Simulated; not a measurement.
# SnSe in the zinc blende structure (space group F-43m, No. 216; a hypothetical phase, not in the database extracts checked)

```cif
data_Se4Sn4
_chemical_formula_sum 'Se4 Sn4'
_space_group_name_H-M_alt 'F-43m'
_space_group_IT_number 216
_space_group_name_Hall 'F -4 2 3'
_cell_length_a 6.77860
_cell_length_b 6.77860
_cell_length_c 6.77860
_cell_angle_alpha 90.000
_cell_angle_beta 90.000
_cell_angle_gamma 90.000
loop_
_atom_site_label
_atom_site_type_symbol
_atom_site_symmetry_multiplicity
_atom_site_Wyckoff_symbol
_atom_site_fract_x
_atom_site_fract_y
_atom_site_fract_z
_atom_site_occupancy
Se1 Se 4 c 0.25000 0.25000 0.25000 1
Sn1 Sn 4 a 0.00000 0.00000 0.00000 1
```
(The calculation used a cell of 2 atoms; values per cell refer to that cell.)

Method: PBE (PAW, no SOC). Γ-centred 12×12×12 mesh, Fermi–Dirac width 0.05 eV.

```json
{
  "volume_per_atom": "38.93 Å³",
  "density": "4.22 g/cm³",
  "band_gap": "0.05 eV, indirect, W → X",
  "electron_mass": "1.8 mₑ along k, 0.37 mₑ across",
  "Local minima of the conduction band along single lines from Γ, above the VBM (not all are true valleys, as the band falls steadily from Γ to X)": "X along ⟨100⟩ 0.05 eV; a point along ⟨110⟩, about 0.2 Å⁻¹ from Γ 1.38 eV; a point along ⟨111⟩, about 0.2 Å⁻¹ from Γ 1.46 eV",
  "total_energy": "-5746.848 eV/atom (σ→0; compares only within this code and set-up)"
}
```

Masses are band curvatures over ±0.01 Å⁻¹ around the edge. Along k means along the line from Γ to the band edge. Stability against distortions was not tested. The zero or small gap of SnSe can change with the level of theory.
